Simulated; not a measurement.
# How far PBE and r2SCAN part for IrO2, strain tensor (xx, yy, zz, yz, xz, xy) = (+0.57, −0.59, −1.46, −0.62, −0.98, +0.79) %

Take IrO2 in the rutile structure (space group P4_2/mnm, No. 136; a = 4.5293 Å, c = 3.1799 Å) as the base. Axes: x, y, z lie along a, b, c of the conventional cell.

(Cell as relaxed with PBE.)

Levels (PAW, earlier PAW set): PBE (420 eV, scalar-relativistic without spin-orbit coupling); r2SCAN (500 eV, spin-orbit coupling left out).

Each level relaxes its own structure.

| base | PBE | r2SCAN |
|---|---|---|
| volume per atom | 10.87 Å³ | 10.61 Å³ |
| lattice parameter a | 8.559 bohr | 8.480 bohr |
| band gap | zero | zero |

Modification: strain tensor (xx, yy, zz, yz, xz, xy) = (+0.57, −0.59, −1.46, −0.62, −0.98, +0.79) %, atoms relaxed at fixed cell.

| quantity | PBE | r2SCAN |
|---|---|---|
| pressure (mean of the normal stresses, compression positive) | 5.1 GPa | [?] |
| energy relative to the base (free energy F) | +8.4 meV/atom | [?] |
| band gap | zero | [?] |
| largest internal atomic displacement | 0.021 Å | [?] |

**Question.** What does r2SCAN give?

**Answer.** 
- pressure (mean of the normal stresses, compression positive), r2SCAN: 5.7 GPa
- energy relative to the base (free energy F), r2SCAN: +9.0 meV/atom
- band gap, r2SCAN: zero
- largest internal atomic displacement, r2SCAN: 0.021 Å

PBE's pressure lies 0.55 GPa below r2SCAN's; PBE's energy relative to the base lies 0.5 meV/atom below r2SCAN's; the two agree on the band gap and largest internal atomic displacement. Neither level is exact; r2SCAN is the comparison here, not a measurement.

Without a gap, meshes like the base's 10×10×15 leave anisotropic stresses uncertain by several tenths of a GPa, and small strain energies with them. Whether these cells are dynamically stable was not tested. No Hubbard U is applied, and correlation can decide whether such a compound is a metal. The final runs are not spin-polarised.
